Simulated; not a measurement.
## ZrCl3 (P-1, No. 2, 8 atoms in the cell; start mp-1100795)

Computed with r²SCAN (plane waves, PAW).

Run with plane-wave cutoff 500 eV, 8×8×6 k mesh (along the axes of the cell as run), Fermi–Dirac smearing 0.05 eV, scalar-relativistic PAW data made under PBE.

Cell (relaxed at this level):

```cif
data_Cl6Zr2
_chemical_formula_sum 'Zr2 Cl6'
_space_group_name_H-M_alt 'P 1'
_space_group_IT_number 1
_cell_length_a 6.21317
_cell_length_b 6.22068
_cell_length_c 7.23214
_cell_angle_alpha 90.050
_cell_angle_beta 115.141
_cell_angle_gamma 117.939
loop_
_space_group_symop_operation_xyz
  'x, y, z'
loop_
_atom_site_label
_atom_site_type_symbol
_atom_site_fract_x
_atom_site_fract_y
_atom_site_fract_z
_atom_site_occupancy
Zr1 Zr 0.85751 0.14267 0.99982 1
Zr2 Zr 0.14249 0.85733 0.00018 1
Cl1 Cl 0.34954 0.07525 0.77632 1
Cl2 Cl 0.65046 0.92475 0.22368 1
Cl3 Cl 0.66844 0.75793 0.73495 1
Cl4 Cl 0.33156 0.24207 0.26505 1
Cl5 Cl 0.00232 0.42552 0.77728 1
Cl6 Cl 0.99768 0.57448 0.22272 1
```

| Property | Value |
|---|---|
| band gap | 0.61 eV (on the SCF k mesh) |

Note: the relaxation could not lower the start's symmetry, so the cell can be a saddle point above a distorted one; the cell has widely spaced layers and the level no dispersion term, so their spacing and the moduli can rest on weak binding.

Spin–orbit coupling is not included.

The computed numbers hold no vibrational or temperature effects.

Cost on a shared machine: about 10 core-minutes (a rough figure).

A start named mp-… is a Materials Project structure, which need not be a measured phase.
